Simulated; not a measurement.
**Response to strain in Ti2O3**

The parent structure is Ti₂O₃ in the corundum structure (space group R-3c, No. 167; a = 5.0387 Å, c = 13.8814 Å (hexagonal axes)). Axes: x lies along a and z along c of the hexagonal cell.

Strains are applied to the cell and any free atomic positions relax; under biaxial strain the out-of-plane vector relaxes too.

The values are results of plane-wave PAW DFT at the PBEsol level (unnamed code 420 eV), scalar-relativistic without spin-orbit coupling, not measurements.

Notes on the quantities. energy relative to the base: free energy F; pressure: mean of the normal stresses, compression positive.

```json
[
 {"change": "base", "energy relative to the base": "0 meV/atom", "shortest interatomic distance": "1.998 Å", "pressure": "0.0 GPa"},
 {"change": "biaxial strain −4.84 %, plane normal [001], relaxed out of plane", "energy relative to the base": "+58 meV/atom", "shortest interatomic distance": "1.962 Å", "pressure": "13.1 GPa"},
 {"change": "isotropic strain −3.68 %", "energy relative to the base": "+103 meV/atom", "shortest interatomic distance": "1.914 Å", "pressure": "33.6 GPa"},
 {"change": "uniaxial strain ε_xx = +1.25 %", "energy relative to the base": "+1.7 meV/atom", "shortest interatomic distance": "2.006 Å", "pressure": "-2.9 GPa"},
 {"change": "tensor shear ε_xy = −1.96 %", "energy relative to the base": "+4.2 meV/atom", "shortest interatomic distance": "1.986 Å", "pressure": "0.0 GPa"}
]
```

Without a gap, meshes like the base's 11×11×11 leave anisotropic stresses uncertain by several tenths of a GPa, and small strain energies with them. No phonon test of stability was made. No Hubbard U is applied, and correlation can decide whether such a compound is a metal. The final runs are not spin-polarised.
